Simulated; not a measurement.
A 244-atom cell of O interstitial started as a split pair with O in alpha quartz, charge 0, off equilibrium (a step of a relaxation). Computed with PBE, PAW (plane waves to 420 eV). Γ-point k-points, no spin polarisation. The relaxation began from host sites, with small random moves. Other starts of this defect can end lower.

```
244
Lattice="15.063 0.000 0.000 -7.532 13.045 0.000 0.000 0.000 16.529" Properties=species:S:1:pos:R:3 pbc="T T T"
Si    -1.347     2.117     1.628
Si     2.395     0.044     3.681
Si     1.303     2.313     0.015
O      0.187     1.916     1.136
O      1.542     1.230     4.411
O      1.172     3.844     5.036
O      3.346     0.687     2.526
O      2.730     2.575     0.743
Si    -1.158     2.101     7.345
Si     2.416    -0.017     9.211
Si     1.465     2.346     5.610
O     -1.074     3.260     8.485
O      0.301     1.874     6.656
O      1.456     1.113     9.879
O      0.812     3.650    10.331
O      3.449     0.637     8.136
O      2.902     2.479     6.323
Si    -1.203     2.050    12.851
Si     2.386     0.015    14.701
Si     1.307     2.265    11.022
O     -1.060     3.211    13.982
O      0.237     1.766    12.147
O      1.447     1.120    15.440
O      0.855     3.688    15.799
O      3.329     0.704    13.566
O      2.742     2.548    11.729
Si    -3.743     6.400     1.817
Si     0.110     4.299     3.873
Si    -1.208     6.577     0.009
O     -3.601     7.575     2.936
O     -2.312     6.095     1.107
O     -0.976     5.351     4.468
O     -1.679     7.913     4.752
O      0.923     4.934     2.616
O      0.213     6.782     0.771
Si    -3.707     6.418     7.336
Si    -0.117     4.362     9.199
Si    -1.175     6.575     5.523
O     -3.588     7.592     8.456
O     -2.265     6.130     6.644
O     -1.076     5.468     9.903
O     -1.699     8.014    10.309
O      0.842     5.054     8.081
O      0.246     6.909     6.235
Si    -3.716     6.446    12.861
Si    -0.116     4.341    14.666
Si    -1.206     6.640    11.022
O     -3.575     7.577    14.024
O     -2.276     6.172    12.157
O     -1.081     5.446    15.373
O     -1.662     7.987    15.861
O      0.810     5.035    13.521
O      0.235     6.923    11.719
Si    -6.259    10.842     1.850
Si    -2.620     8.659     3.653
Si    -3.721    10.983     0.017
O     -6.149    12.018     2.981
O     -4.816    10.571     1.149
O     -3.549     9.778     4.379
O     -4.201    12.335     4.778
O     -1.673     9.362     2.531
O     -2.283    11.247     0.724
Si    -6.211    10.788     7.318
Si    -2.648     8.703     9.180
Si    -3.700    10.961     5.488
O     -6.066    11.944     8.456
O     -4.777    10.494     6.614
O     -3.615     9.793     9.900
O     -4.224    12.326    10.373
O     -1.705     9.410     8.056
O     -2.268    11.251     6.199
Si    -6.247    10.782    12.873
Si    -2.621     8.683    14.739
Si    -3.736    10.937    11.052
O     -6.108    11.954    13.995
O     -4.811    10.468    12.180
O     -3.585     9.785    15.450
O     -4.185    12.354    15.808
O     -1.679     9.380    13.608
O     -2.295    11.200    11.753
Si     3.825     2.079     1.839
Si     7.423    -0.019     3.668
Si     6.330     2.277    -0.018
O      3.977     3.225     2.983
O      5.245     1.806     1.100
O      6.492     1.092     4.404
O      5.860     3.630     4.834
O      8.364     0.669     2.530
O      7.761     2.537     0.707
Si     3.956     2.015     7.451
Si     7.403     0.016     9.178
Si     6.386     2.260     5.535
O      4.042     3.190     8.570
O      5.388     1.762     6.724
O      6.436     1.135     9.856
O      5.904     3.710    10.360
O      8.376     0.704     8.064
O      7.842     2.555     6.199
Si     3.823     2.079    12.851
Si     7.417    -0.002    14.683
Si     6.336     2.282    11.010
O      3.957     3.249    13.974
O      5.258     1.808    12.136
O      6.462     1.113    15.380
O      5.860     3.664    15.806
O      8.370     0.681    13.556
O      7.789     2.504    11.689
Si     1.321     6.335     1.876
Si     4.921     4.334     3.701
Si     3.815     6.610     0.003
O      1.446     7.516     2.995
O      2.747     6.119     1.129
O      3.966     5.442     4.402
O      3.348     7.997     4.804
O      5.867     5.040     2.578
O      5.249     6.877     0.719
Si     1.325     6.425     7.353
Si     4.947     4.369     9.222
Si     3.831     6.617     5.518
O      1.466     7.598     8.468
O      2.767     6.152     6.655
O      3.967     5.480     9.894
O      3.340     8.037    10.312
O      5.870     5.048     8.065
O      5.271     6.897     6.220
Si     1.301     6.428    12.845
Si     4.912     4.359    14.679
Si     3.822     6.652    11.017
O      1.419     7.569    14.002
O      2.743     6.172    12.138
O      3.951     5.461    15.387
O      3.328     7.995    15.831
O      5.853     5.059    13.549
O      5.254     6.929    11.731
Si    -1.201    10.755     1.837
Si     2.381     8.660     3.674
Si     1.309    10.971    -0.008
O     -1.069    11.914     2.974
O      0.232    10.489     1.115
O      1.423     9.767     4.383
O      0.846    12.326     4.783
O      3.298     9.373     2.531
O      2.738    11.252     0.716
Si    -1.205    10.780     7.339
Si     2.405     8.720     9.167
Si     1.308    10.944     5.502
O     -1.072    11.953     8.457
O      0.234    10.494     6.639
O      1.417     9.820     9.846
O      0.794    12.358    10.324
O      3.370     9.418     8.052
O      2.745    11.233     6.200
Si    -1.203    10.747    12.870
Si     2.390     8.678    14.687
Si     1.284    10.960    10.999
O     -1.067    11.930    13.980
O      0.222    10.473    12.135
O      1.455     9.814    15.383
O      0.820    12.354    15.822
O      3.335     9.327    13.529
O      2.732    11.199    11.695
Si     8.845     2.050     1.818
Si    12.418     0.031     3.619
Si    11.246     2.196    -0.164
O      8.987     3.197     2.966
O     10.266     1.776     1.073
O     11.491     1.115     4.406
O     10.879     3.661     4.817
O     13.191     0.780     2.394
O     12.770     2.367     0.334
Si     8.875     2.084     7.367
Si    12.451     0.028     9.161
Si    11.376     2.284     5.535
O      8.969     3.254     8.495
O     10.333     1.818     6.693
O     11.497     1.141     9.864
O     10.874     3.675    10.325
O     13.418     0.711     8.040
O     12.827     2.565     6.213
Si     8.848     2.054    12.831
Si    12.355    -0.032    14.644
Si    11.365     2.287    11.013
O      8.912     3.256    13.925
O     10.298     1.797    12.142
O     11.266     1.029    15.232
O     10.791     3.620    15.738
O     13.339     0.677    13.551
O     12.805     2.549    11.717
Si     6.331     6.416     1.846
Si     9.915     4.327     3.679
Si     8.814     6.622    -0.017
O      6.473     7.604     2.950
O      7.758     6.134     1.121
O      8.951     5.437     4.378
O      8.371     8.003     4.781
O     10.834     5.024     2.531
O     10.260     6.881     0.682
Si     6.345     6.428     7.348
Si     9.925     4.367     9.199
Si     8.847     6.620     5.495
O      6.471     7.597     8.473
O      7.782     6.163     6.637
O      8.982     5.487     9.907
O      8.379     8.039    10.291
O     10.863     5.047     8.055
O     10.296     6.878     6.187
Si     6.327     6.453    12.860
Si     9.861     4.363    14.635
Si     8.853     6.667    11.023
O      6.424     7.609    14.004
O      7.771     6.212    12.153
O      8.926     5.473    15.364
O      8.328     8.017    15.833
O     10.825     5.057    13.522
O     10.288     6.954    11.732
Si     3.791    10.768     1.858
Si     7.417     8.714     3.668
Si     6.284    11.012     0.016
O      3.920    11.918     3.007
O      5.237    10.517     1.162
O      6.458     9.816     4.380
O      5.919    12.399     4.690
O      8.350     9.447     2.552
O      7.722    11.309     0.721
Si     3.834    10.801     7.329
Si     7.428     8.717     9.158
Si     6.350    11.027     5.463
O      3.951    11.980     8.444
O      5.270    10.586     6.599
O      6.479     9.834     9.852
O      5.841    12.363    10.301
O      8.357     9.404     8.012
O      7.789    11.283     6.184
Si     3.811    10.704    12.807
Si     7.373     8.718    14.717
Si     6.330    10.978    10.997
O      3.943    11.855    13.937
O      5.248    10.457    12.095
O      6.431     9.835    15.428
O      5.748    12.375    15.829
O      8.313     9.413    13.585
O      7.755    11.255    11.731
O     -0.619     2.830     3.668
O     -1.569     3.487     2.494
```

Question: Which atoms (counted from 1) feel the largest forces, and how much energy is released by the end of this relaxation?

Answer: 
| atom | Fx | Fy | Fz | size (eV/Å) |
|---|---|---|---|---|
| O243 | -1.19 | 0.71 | -1.62 | 2.13 |
| O244 | 0.58 | -0.06 | 1.69 | 1.79 |
| Si1 | 0.13 | -1.53 | -0.59 | 1.64 |
| Si28 | 0.32 | 0.84 | 0.51 | 1.03 |
| O170 | 0.43 | 0.24 | 0.21 | 0.53 |
| Si11 | -0.08 | -0.51 | 0.01 | 0.51 |
Relaxation lowers the energy by 0.46 eV.
